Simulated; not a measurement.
**CsSnI3: stress against strain**

CsSnI3 (cubic perovskite, Pm-3m, 49.329 Å³/atom unstrained, where a residual stress of 0.11 GPa remains, cube axes along x, y and z) under a strain ε along a cube axis (axis z), the other axes held. PBE in a plane-wave DFT program (PAW, default set), 420 eV, 6×6×6 Γ-centred mesh, Fermi-Dirac smearing 0.05 eV; ions are relaxed within the symmetry of each cell. Stress is positive for a compressed cell.

Here s stands for strain and y for stress zz.

```csv
strain (%),stress zz (GPa)
-3.00,?
-1.20,0.59
-0.60,0.34
0.00,0.11
0.60,-0.11
1.20,-0.31
```

Fit y against s with a straight line, and predict the withheld value at s = -3.00.

Means: s 0, y 0.124. About the means, the sum of products is -1.3500 and the sum of squares of s is 3.6000; the slope is their ratio. Least squares gives y = 0.124 - 0.3750·s. Residuals (row less fit): 0.016, -0.009, -0.014, -0.009, 0.016; standard error 0.017 (degrees of freedom: 3). The slope gives the elastic constant C11 = 38 ± 0.9 GPa. At the withheld row, y = 0.124 - 0.3750 × (-3.0) = 1.249 GPa. The calculation gives 1.44 GPa, 0.191 GPa above the prediction (10.9 % of the range of y with the withheld row included). The row lies outside the fitted rows, so this is an extrapolation. From the scatter of the fitted rows alone, a prediction at this place has a standard error of 0.033 GPa, so the miss is 5.8 times that.

One order more, fitted to all 11 runs of the series, follows each within 0.01, so the miss is the next term of a smooth law. The primitive cell can neither tilt nor turn polar against its symmetry, as such crystals can under strain. CsSnI3 is here the ideal cubic form; the compound distorts at low or room temperature. Rows are the converged runs of the series near zero and its far end; series whose fitted rows scatter by over a few per cent of the range, as at a crossing or softening among them, aren't shown in this form. Most that stay on the fit to the last digits aren't either.
